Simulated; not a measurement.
Base system: Sn in the diamond structure (space group Fd-3m, No. 227; a = 6.569 Å).

The other end (x = 1) is Si in the diamond structure (space group Fd-3m, No. 227): 20.17 Å³/atom, gap 0.78 eV.

Level of theory: r2SCAN, spin-orbit coupling left out, earlier PAW set.

Si replaces a fraction x of Sn; each row is one arrangement (x, atoms in the cell, starting space group or random), fully relaxed.

One change was made to it. Results:

```tsv
quantity	base	after
deviation of the volume from the linear (Vegard-type) interpolation	–	-2.6 %
shortest interatomic distance	2.844 Å	2.450 Å
```

Task: Which change produced these results?
A. x(Si) = 0.5, 6 atoms, Imm2
B. x(Si) = 0.75, 4 atoms, P-4m2
C. x(Si) = 0.5, 8 atoms, R-3m
D. x(Si) = 0.125, 8 atoms, R3m
E. x(Si) = 0.5, 8 atoms, Pmm2

Result: A, x(Si) = 0.5, 6 atoms, Imm2. For comparison, the shortest interatomic distance in the other runs: x(Si) = 0.5, 8 atoms, Pmm2 gives 2.396 Å; x(Si) = 0.5, 8 atoms, R-3m gives 2.346 Å; x(Si) = 0.125, 8 atoms, R3m gives 2.610 Å; x(Si) = 0.75, 4 atoms, P-4m2 gives 2.399 Å.

These are small ordered cells, not random alloys; other orderings at the same x differ. Stability against distortions was not tested. The final runs are not spin-polarised.
